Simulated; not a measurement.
## ZnSiP2, response to strain

Base system: ZnSiP2 in the chalcopyrite structure (space group I-42d, No. 122; a = 5.3064 Å, c = 10.3798 Å). Axes: x, y, z lie along a, b, c of the conventional cell.

Strains are applied to the cell and any free atomic positions relax.

All numbers come from LDA, scalar-relativistic without spin-orbit coupling.

Computed cases, in order: uniaxial strain ε_xx = −3.00 %; uniaxial strain ε_xx = −2.25 %; uniaxial strain ε_xx = −1.50 %; uniaxial strain ε_xx = −0.75 %; the unstrained base.

Question: Between which two neighbouring cases does the gap turn between direct and indirect?

Answer: Between uniaxial strain ε_xx = −1.50 % (1.11 eV, indirect, Γ → X–F₂ (33 % along)) and uniaxial strain ε_xx = −0.75 % (1.12 eV, direct at Γ). The whole series: uniaxial strain ε_xx = −3.00 %: 0.99 eV, indirect, Γ → X–F₂ (33 % along); uniaxial strain ε_xx = −2.25 %: 1.07 eV, indirect, Γ → X–F₂ (33 % along); uniaxial strain ε_xx = −1.50 %: 1.11 eV, indirect, Γ → X–F₂ (33 % along); uniaxial strain ε_xx = −0.75 %: 1.12 eV, direct at Γ; the unstrained base: 1.11 eV, direct at Γ.

Semilocal Kohn–Sham gaps tend to fall short of experiment. No phonon test of stability was made. k-point labels follow each cell's own Brillouin zone.
